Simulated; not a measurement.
Functionals compared on NH3 on monolayer 1H MoS2, one in a 3x3 cell, started at the site 'hollow S-S-S', in the program (plane waves, PAW). The structure was relaxed with PBE; the other rows are single points on it, each with its references at the same level. Cutoff 420 eV (500 eV for r2SCAN). All four functionals used the mesh 2x2x1.

Host crystal: monolayer 1H MoS2, with a band gap (PBE, scalar-relativistic without spin-orbit coupling).

Set-up: 31 atoms; mesh 2x2x1; 0.01 eV smearing; dipole correction on; 1 atoms held, the rest relaxed; no symmetry held; no spin, no spin-orbit, no U, no dispersion correction. At the end no host atom lies within bonding distance. In PBE it is, or lies within 0.03 eV of, the lowest of the starts that converged. These notes are the PBE run's. Adsorption energies are against NH3(g). A negative adsorption energy means that the adsorbate is more stable on the surface than in its reference.

| functional | adsorption energy (eV) | rough cost of the single point |
|---|---|---|
| PBE | -0.03 | – |
| RPBE | (withheld) | about 2.1 core-minutes (a rough figure) |
| r2SCAN | -0.05 | very roughly 4 core-minutes |
| HSE06 | -0.02 | around 90 core-minutes (rough) |

**Question.** Complete the blanks.

**Answer.** 
- RPBE, adsorption energy (eV): 0.02

The program is an electronic-structure code.
